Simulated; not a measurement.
```
CELL_PARAMETERS angstrom
      0.00000     2.71180     2.71180
      2.71180     0.00000     2.71180
      2.71180     2.71180     0.00000
ATOMIC_POSITIONS crystal
  C  0.00000 0.00000 0.00000
  Mg 0.25000 0.25000 0.25000
  Mg 0.75000 0.75000 0.75000
```

No spin polarisation.

Level of theory: PBEsol, PAW, 420 eV (spin-orbit coupling left out). Γ-centred 11×11×11 mesh, Fermi–Dirac width 0.05 eV.

Task: Estimate the band gap.

Result: 0.69 eV.

Task: What is the computed gap character?

Result: Indirect, from the valence-band top beside Γ (on the line to K, within 1 meV of the level at Γ) to X.

Gaps are read on the SCF mesh and a high-symmetry path. Stability against distortions was not tested. The cell was made from Mg2Si by this change: Si → C; the result, antifluorite Mg2C, is a known phase made at high pressure.
